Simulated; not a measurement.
# 2 layers of silicene, started at parallel, shifted by (1/3,2/3) (facing Si atop Si, held by symmetry; silicene a predicted or substrate-bound sheet, here free)

Methods: PBE+D3(BJ) (plane waves to 420 eV, PAW); PBE (plane waves to 420 eV, PAW); r2SCAN (plane waves to 500 eV, PAW). Geometries and values that name no level are of the first. Spin–orbit coupling is left out. Its k-point mesh 12×12×1, Fermi–Dirac width 0.05 eV. A dipole correction is on.

The gap between facing atomic planes is 2.50 Å and the step of the vacuum level across the stack (top less bottom) is 0.00 eV. The interaction energy of the frozen layers comes out as -67.3 meV/Å² and the bonding between the layers is chemical, by the spacing and the binding; the sheets are no longer the free ones. The interaction energy without the D3 term at this geometry comes out as -48.2 meV/Å² and the interaction energy at r2SCAN, without a dispersion term, at this geometry is -56.2 meV/Å². The spacing and interaction energy when relaxed at plain PBE is 2.5 Å and -49.6 meV/Å² and the work functions of the lower and upper faces comes out as 4.78 and 4.78 eV.

```yaml
crystal:
  lattice:
    - [3.84708, 0.00000, 0.00000]
    - [-1.92354, 3.33167, 0.00000]
    - [0.00000, 0.00000, 22.23000]
  atoms:
    - { symbol: Si, position: [0.33333, 0.66667, 0.41419] }
    - { symbol: Si, position: [0.66667, 0.33333, 0.44381] }
    - { symbol: Si, position: [0.66667, 0.33333, 0.55619] }
    - { symbol: Si, position: [0.00000, 0.00000, 0.58581] }
```
